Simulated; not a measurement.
The reference is Bi2Se3 in the Bi2Te3 type structure (space group R-3m, No. 166).

```
CELL_PARAMETERS angstrom
      2.07216     1.19636     9.48267
     -2.07216     1.19636     9.48267
      0.00000    -2.39272     9.48267
ATOMIC_POSITIONS crystal
  Bi 0.40087 0.40087 0.40087
  Bi 0.59913 0.59913 0.59913
  Se 0.00000 0.00000 0.00000
  Se 0.21052 0.21052 0.21052
  Se 0.78948 0.78948 0.78948
```

The other end (x = 1) is Bi2Te3 (space group R-3m, No. 166): 33.65 Å³/atom, gap 0.26 eV.

Level of theory: PBE-D3(BJ), without spin-orbit coupling.

Before the change:

| Quantity | Value |
|---|---|
| Valence-band top at Γ | 0.00, -1.25, -1.25 eV |
| Band gap | 0.16 eV |
| Shortest interatomic distance | 286.3 pm |

One thing is altered: Te replaces 16.7 % of the Se, ordered in a cell of 10 atoms (starting symmetry R3m) and fully relaxed.

Starting cell:

```
CELL_PARAMETERS angstrom
     -4.18827     0.00000     0.00000
     -2.09413    -3.62715     0.00000
     -2.09413    -1.20905    19.16649
ATOMIC_POSITIONS crystal
  Bi 0.79956 0.79956 0.60131
  Bi 0.29956 0.29956 0.10131
  Bi 0.70044 0.70044 0.89869
  Bi 0.20044 0.20044 0.39869
  Se 0.00000 0.00000 0.00000
  Se 0.50000 0.50000 0.50000
  Se 0.89474 0.89474 0.31578
  Se 0.39474 0.39474 0.81578
  Te 0.60526 0.60526 0.18422
  Se 0.10526 0.10526 0.68422
```

Problem. Predict the new band gap.

Solution. The band gap shrinks by 0.056 eV, from 0.16 eV to 0.11 eV.

Problem. What happens to the shortest interatomic distance?

Solution. The shortest interatomic distance grows by 0.4 pm, from 286.3 pm to 286.7 pm.

Each cell is one ordered arrangement of few atoms, which overstates ordering effects compared with a random alloy. Spin-orbit coupling, missing from these runs, inverts the band edges at Γ in Bi2Se3 and Bi2Te3, so the gaps and their change hold only for the scalar-relativistic level. No phonon test of stability was made. A zero or small gap of Bi4TeSe5, Bi2Se3 and Bi2Te3 can be the functional's error rather than a property of the material.
